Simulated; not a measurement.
Step 3 of the relaxation of P on the N site in beta Si3N4, charge 0: positions (Å) and forces (eV/Å). All values below come from PBE, PAW (plane waves to 420 eV). 2×2×2 shifted k-points, no spin polarisation. The relaxation began from host sites, with small random moves.

```
84
Lattice="7.6637 0.0000 0.0000 0.0000 13.2739 0.0000 0.0000 0.0000 8.7798" Properties=species:S:1:pos:R:3:forces:R:3 pbc="T T T"
Si     0.2120     2.3347     0.7287    0.1833    0.4667   -0.0392
Si     1.6776     5.6681     0.7296   -0.3136   -0.3715   -0.1458
Si     1.6240     8.2606     2.2166    0.2029   -0.1349   -0.1509
Si     2.2331    11.7145     0.7292    0.1379   -0.0360    0.0411
Si     2.4710     1.0906     2.2147   -0.1065    0.1205    0.0436
Si     3.5870     3.9232     2.2354   -0.0765    0.2264   -0.2428
Si     4.0692     9.3496     0.7300   -0.1827   -0.1210    0.0898
Si     5.2176    12.1193     0.7292   -0.1546    0.0336    0.0836
Si     5.4011     1.5066     2.2067    0.1906   -0.0572    0.2521
Si     5.7584     5.2586     0.7343   -0.0114   -0.2102   -0.1887
Si     6.2702     7.8414     2.2123   -0.2554   -0.2051   -0.0330
Si     7.4454    10.6028     2.1952    0.0454   -0.0104    0.1249
P      0.0018     4.4133     0.7491    0.1320    0.1344   -0.0475
N      0.0004     8.8742     2.1973   -0.0338    0.0560   -0.0321
N      0.9909     1.9844     2.2393    0.2141    0.0341   -0.0806
N      1.3944    11.2744     2.1971   -0.0871    0.0662   -0.0426
N      1.5807     6.5294     2.2298   -0.1220    0.0818    0.1180
N      2.4501     0.1698     0.7311   -0.0409   -0.0756   -0.0289
N      2.4544     8.6817     0.7317   -0.0250    0.0811   -0.0353
N      2.9447     4.4953     0.7214   -0.4369   -0.1340    0.2727
N      3.8108     2.2041     2.2039    0.0459   -0.1028   -0.0142
N      3.8403    11.0618     0.7318    0.0728    0.0809   -0.0244
N      4.8552     8.8511     2.2097    0.0615    0.1523    0.0671
N      5.0896     4.7551     2.2593    0.2030   -0.1936    0.0417
N      5.2216    13.0549     2.2063   -0.0176   -0.0841    0.0369
N      6.0908     6.9468     0.7317    0.3096    0.1816   -0.0472
N      6.2453     1.8039     0.7289   -0.0355    0.1627    0.0076
N      6.6420    11.1134     0.7324    0.0323   -0.0268   -0.0358
Si     0.2154     2.6822     3.6572   -0.0145   -0.0348   -0.0324
Si     1.3757     5.5116     3.6526    0.0564   -0.2410   -0.0006
Si     1.6090     8.1986     5.1199    0.0095    0.0621    0.0001
Si     2.2368    11.7138     3.6659    0.0920    0.0041    0.1168
Si     2.4467     1.1483     5.1189   -0.0176    0.1138    0.0493
Si     3.5927     3.9469     5.1094   -0.1400    0.1319    0.3707
Si     4.0616     9.3512     3.6730   -0.0447    0.0485   -0.0687
Si     5.2226    12.1181     3.6675   -0.0983    0.0527    0.0693
Si     5.4307     1.5449     5.1220    0.0322    0.1901    0.0598
Si     6.0584     5.1085     3.6659   -0.1663    0.0167    0.0710
Si     6.2818     7.8030     5.1247    0.0928   -0.1826   -0.0628
Si     7.4454    10.5787     5.1208    0.0950   -0.0378   -0.0327
N      0.0021     4.4247     3.6985   -0.1169    0.1033   -0.0692
N     -0.0022     8.8534     5.1175    0.0132    0.1109    0.0402
N      1.0226     2.1716     5.1249   -0.0001   -0.1633   -0.1066
N      1.3867    11.2561     5.1187   -0.0633    0.1818    0.0244
N      1.4192     6.4613     5.1203    0.0569    0.1541   -0.0841
N      2.4523     0.1649     3.6829    0.0809   -0.0227   -0.0547
N      2.4521     8.6979     3.6801   -0.0764    0.0062    0.0422
N      2.7473     4.4378     3.6674    0.0180   -0.3443   -0.0028
N      3.8250     2.2233     5.1197   -0.0556   -0.2182   -0.0525
N      3.8473    11.0656     3.6680   -0.0647   -0.0157    0.0337
N      4.8804     8.8356     5.1215   -0.0794   -0.0396    0.0434
N      5.1942     4.6623     5.1291    0.0020    0.1013   -0.2153
N      5.2543    13.0852     5.1235    0.1024   -0.1717   -0.0071
N      6.2561     6.8508     3.6578    0.1771    0.1187   -0.0137
N      6.2683     1.9897     3.6532   -0.1683    0.1016   -0.0885
N      6.6382    11.0980     3.6629    0.0410    0.0062   -0.0930
Si     0.2142     2.6910     6.5872    0.1022    0.0891    0.0288
Si     1.3767     5.5113     6.5824    0.0639   -0.4357    0.1007
Si     1.6245     8.2636     8.0265    0.1354   -0.3477    0.1202
Si     2.2333    11.7140     6.5731    0.0919    0.0046   -0.1517
Si     2.4750     1.0854     8.0256   -0.0004    0.2389   -0.0812
Si     3.5788     3.9010     8.0025    0.0339    0.3495   -0.0421
Si     4.0600     9.3507     6.5711   -0.1113    0.0796   -0.0784
Si     5.2184    12.1104     6.5733   -0.0778    0.0702   -0.1348
Si     5.4139     1.4932     8.0307   -0.0551    0.1988   -0.2036
Si     6.0498     5.1154     6.5868   -0.0867   -0.2506    0.0489
Si     6.2639     7.8422     8.0298   -0.1013   -0.1667    0.1872
Si     7.4429    10.6004     8.0474    0.0688   -0.0620   -0.0860
N     -0.0050     4.4302     6.5497   -0.0796    0.1847    0.0916
N     -0.0004     8.8702     8.0486   -0.0817    0.1483    0.0116
N      1.0194     2.0199     7.9991   -0.0430   -0.1516    0.2366
N      1.3928    11.2736     8.0427   -0.1005    0.0775    0.0309
N      1.5756     6.5255     8.0030   -0.0716    0.2287    0.0547
N      2.4590     0.1633     6.5552   -0.0106   -0.0329    0.0892
N      2.4487     8.6977     6.5609    0.0090    0.0337   -0.0098
N      2.7357     4.4143     6.5677    0.1054   -0.2146   -0.1463
N      3.8214     2.1911     8.0368   -0.0129   -0.2438    0.0290
N      3.8408    11.0645     6.5657    0.0042   -0.0721    0.0221
N      4.8585     8.8632     8.0311    0.0564    0.0510   -0.0425
N      5.0856     4.7290     7.9883    0.4214    0.0988    0.0731
N      5.2174    13.0477     8.0311    0.0684   -0.0995   -0.0288
N      6.2550     6.8520     6.5929    0.1084    0.1695   -0.0731
N      6.2664     2.0085     6.5940   -0.1504   -0.1534   -0.0600
N      6.6354    11.0900     6.5793    0.0173    0.0611    0.0870
```

The cell's energy here lies 0.11 eV above the relaxed end, reached after 7 steps.
